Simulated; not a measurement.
What tensor shear ε_yz = +3.42 % does to HfN

The parent structure is HfN in the rock salt structure (space group Fm-3m, No. 225; a = 4.548 Å). Axes: x, y, z lie along the cube axes.

Perturbation: a pure shear with ε_yz = ε_zy = 0.0342, atoms relaxed at fixed cell.

All numbers come from an electronic-structure code, PBE, PAW, cutoff 420 eV, no SOC. Settings: 18×18×18 k-points, 0.05 eV Fermi–Dirac smearing.

* **Volume per atom**: 11.74 Å³ (base 11.76 Å³)
* **Shortest interatomic distance**: 2.274 Å (base 2.274 Å)
* **Energy relative to the base (free energy F)**: +20 meV/atom
* **Pressure (mean of the normal stresses, compression positive)**: 0.4 GPa (base 0.0 GPa)
* **Band gap**: zero (base zero)
* **Stress (xx, yy, zz, yz, xz, xy; compression positive)**: (-0.2, 0.7, 0.7, -8.3, 0.0, 0.0) GPa (rough)

Without a gap, meshes like the base's 18×18×18 leave anisotropic stresses uncertain by several tenths of a GPa, and small strain energies with them. The cells carry an imposed strain or load. Stability against distortions was not tested. The final runs are not spin-polarised. An odd electron count without spin: HfN.
